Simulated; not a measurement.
Here is the system:

```yaml
crystal:
  lattice:
    - [3.93066, 0.00000, 0.00000]
    - [0.00000, 3.93066, 0.00000]
    - [0.00000, 0.00000, 4.59072]
  atoms:
    - { symbol: Ti, position: [0.50000, 0.50000, 0.47426] }
    - { symbol: Pb, position: [0.00000, 0.00000, 0.04285] }
    - { symbol: O, position: [0.50000, 0.50000, 0.84885] }
    - { symbol: O, position: [0.50000, 0.00000, 0.37002] }
    - { symbol: O, position: [0.00000, 0.50000, 0.37002] }
```

No spin polarisation.

Level of theory: plane-wave PAW DFT at the r2SCAN level (unnamed code 500 eV), spin-orbit coupling left out. Γ-centred 9×9×8 mesh, Fermi–Dirac width 0.05 eV.

### Question
Predict the gap character, space group, band gap and pressure.

### Answer
- Gap character: indirect, X → Z
- Space group: P4mm (No. 99)
- Band gap: 2.26 eV
- Pressure (mean of the normal stresses, compression positive): -5.88 GPa

Spin-orbit coupling, missing from the scalar runs, can matter with Pb. The cells carry an imposed strain or load. Stability against distortions was not tested. All final runs are without spin polarisation. The cell was made from PbTiO3 (space group P4mm, No. 99) by this change: isotropic strain +2.31 %.
